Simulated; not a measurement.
Results of PBE (plane waves, PAW) for BeCl2 (Ibam, No. 72).

Settings: plane-wave cutoff 500 eV, scalar-relativistic PAW data made under PBE.

Computed at the level's own relaxed cell.

Task: Estimate the equilibrium volume per atom that the calculation returns.

Result: 
- equilibrium volume per atom = 29.57 Å³/atom

Note: the volume lies 31 % above that of the published cell; the cell has widely spaced layers and the level no dispersion term, so their spacing and the moduli can rest on weak binding.

The computed numbers hold no vibrational or temperature effects.

The program is a quantum-chemistry and plane-wave code.
